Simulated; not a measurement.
A geometry from early in the relaxation of a constructed model of the (111)B surface of zinc-blende InAs, As-terminated, 2x2 Al adatom at T4 (bottom of the slab: 3 H on 4 bottom sites).

Host crystal: zinc-blende InAs, a metal or without a clear band gap (PBE, scalar-relativistic without spin-orbit coupling).

```
CELL_PARAMETERS angstrom
      8.74788     0.00000     0.00000
     -4.37394     7.57589     0.00000
      0.00000     0.00000    31.50000
ATOMIC_POSITIONS crystal
  In 0.33153 0.16847 0.31317
  In 0.83701 0.16858 0.31323
  In 0.33142 0.66299 0.31323
  In 0.83340 0.66660 0.32120
  As 0.16675 0.33325 0.34481
  As 0.66413 0.32843 0.34285
  As 0.17157 0.83587 0.34285
  As 0.66417 0.83583 0.34287
  In 0.16667 0.33333 0.42839
  In 0.66667 0.33333 0.42839
  In 0.16667 0.83333 0.42839
  In 0.66667 0.83333 0.42839
  As 0.00000 0.00000 0.45674
  As 0.50000 0.00000 0.45674
  As 0.00000 0.50000 0.45674
  As 0.50000 0.50000 0.45674
  In 0.99916 0.99927 0.54170
  In 0.50034 0.99966 0.54229
  In 0.99981 0.50019 0.54138
  In 0.50073 0.50084 0.54170
  As 0.33318 0.16682 0.56785
  As 0.83414 0.16778 0.56990
  As 0.33222 0.66586 0.56990
  As 0.83385 0.66615 0.57011
  In 0.33342 0.16658 0.64946
  In 0.82941 0.15903 0.65629
  In 0.34097 0.67059 0.65629
  In 0.82949 0.67051 0.65628
  As 0.17015 0.32985 0.68540
  As 0.65947 0.32973 0.68553
  As 0.17027 0.84053 0.68553
  As 0.66661 0.83339 0.68519
  H  0.33340 0.16660 0.25837
  H  0.83321 0.16656 0.25842
  H  0.33344 0.66679 0.25842
  Al 0.33338 0.16662 0.73984
```

Model: 36-atom slab, 15.2 Å thick at the start with caps and adatoms, 3x3x1 mesh, Fermi-Dirac 0.025 eV, dipole correction, one frame; symmetry of the start imposed; no spin (no spin-polarised run to compare, though such a face may carry moments), no spin-orbit, no U.

Which of the free atoms feel forces over three tenths of the largest in PBE, and what are they? Held atoms (counted from 1): 9, 10, 11, 12, 13, 14, 15, 16.



```csv
atom,Fx (eV/Å),Fy,Fz
Al36,0.00,0.00,-0.85
In4,0.00,0.00,0.68
As30,-0.37,-0.21,0.26
As31,0.00,0.43,0.26
As29,0.37,-0.21,0.25
As32,0.00,0.00,0.46
As21,-0.01,0.01,-0.43
In25,0.00,0.00,-0.27
```
